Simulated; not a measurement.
System: CsCl-type AuZn (cubic form, which distorts at low temperature). Method: PBEsol (PAW).

Numerical settings: plane-wave cutoff 520 eV, 20×20×20 k mesh, Fermi–Dirac smearing of the program's default width, scalar-relativistic PAW data made under PBE.

Computed at the level's own relaxed cell.

```
AuZn
1.0
    3.12855     0.00000     0.00000
    0.00000     3.12855     0.00000
    0.00000     0.00000     3.12855
Zn Au
1 1
Cartesian
  1.56427   1.56427   1.56427
  0.00000   0.00000   0.00000
```

### Question
Give the elastic tensor (Voigt notation, GPa, ions relaxed, in the Cartesian axes of the cell as printed).

### Answer

```
  146.3   140.3   140.3     0.0     0.0     0.0
  140.3   146.3   140.3     0.0     0.0     0.0
  140.3   140.3   146.3     0.0     0.0     0.0
    0.0     0.0     0.0    56.1     0.0     0.0
    0.0     0.0     0.0     0.0    56.1     0.0
    0.0     0.0     0.0     0.0     0.0    56.1
```

Note: symmetry holds this phase in the static calculation, where it need not be a minimum.

Spin–orbit coupling is not included; it can shift volumes and moduli of such heavy elements.
